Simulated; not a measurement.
Consider a hypothetical, fully coherent (001) superlattice (the mismatch is too large for real layers to grow this way without defects) of 3 double layers of ZnS and 3 of ZnTe (both in the zinc blende type), in-plane lattice that of ZnTe; the cell holds Zn6S3Te3.

All values below come from PBE (plane waves to 420 eV, PAW). Scalar-relativistic, without spin–orbit coupling; with elements this heavy it can move edges by tenths of an eV. Its k-point mesh 6×6×2, Fermi–Dirac width 0.01 eV.

**Question.** Predict its period and gap.

**Answer.** 
- period = 16.05 Å
- in-plane lattice vector = 4.370 Å
- strain of bulk ZnS held on this lattice, in plane and along the normal = +13.53 %, then -17.06 %
- PBE gap of the superlattice over the mesh and listed points off it = 1.03 eV
